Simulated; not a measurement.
# Defect calculation: S vacancy in monolayer 1T SnS2

All values below come from PBE, PAW (plane waves to 420 eV). Cell and caveats: 48-site cell; 3×3×1 Γ-centred k-points; start: the S site; no spin–orbit coupling; not converged in cell size.

Neighbours after relaxation, in Å: of the emptied site: Sn 2.18, Sn 3.02, Sn 3.03.

Formation energies E_f are those of the neutral cell. Chemical conditions: S-rich (Δμ(S) = 0.00 eV; only phases computed here count, gases as isolated molecules at 0 K); Sn-richest allowed (Δμ(S) = -0.24 eV, bounded by orthorhombic SnS; only phases computed here count, gases as isolated molecules at 0 K). Reference phases: S: S8 molecule in a box.

| charge | moment (μB) | point group | largest move off a lattice site (Å) | E_f, S-rich (eV) | E_f, Sn-richest allowed (eV) |
|---|---|---|---|---|---|
| 0 | not spin-polarised | Cs | 0.56 | 1.50 | 1.26 |

Point groups are those of the whole cell at tolerances of 0.03 and 0.1 Å ("near" where only the looser one holds); none is given for unsettled states.

All states together cost roughly 110 core-minutes.
